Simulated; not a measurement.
Bond-angle distributions (per cent of the angles at each element, bins of 10°) of a relaxed model of amorphous C150 at 2.52 g/cm³. Method: PBE, scalar-relativistic without spin-orbit coupling (plane waves to 420 eV, PAW).

The cell was made by melting and quenching with the CHGNet potential and then relaxed with DFT. The hot cell started wider than the set density and was brought back towards it in steps. It is the lowest in DFT energy of 4 quenches. It is a model cell: composition and starting density were chosen by hand, and all elements were melted together. No dispersion term was used. Its density started from a set value of 2.58 and ended at 2.52 g/cm³. The quench (nominally 1600 K/ps over its main leg) was far faster than any real one, so the model tends to hold more defects than a real film. One small periodic cell is one sample of the glass; other quenches scatter about these values. The volume was held where the preparation left it and the shape relaxed, at a PBE pressure of 5.0 GPa. Stress components on the final sampling reach 5.0 GPa. On a 2×2×2 Γ-centred mesh force components of up to 0.17 eV/Å stay, since the relaxation ran on one k-point at (1/4, 1/4, 1/4).

Bonds are counted up to C-C 1.82 Å.

```
angle (°)  at C
---------  ----
50-60         1
60-70         1
70-80         0
80-90         0
90-100        5
100-110      23
110-120      35
120-130      24
130-140       9
140-150       1
150-160       0
160-170       0
170-180       0
```

They go with these counts of neighbours within the cut-offs, cation contacts included: C mean 3.2, most often 3.
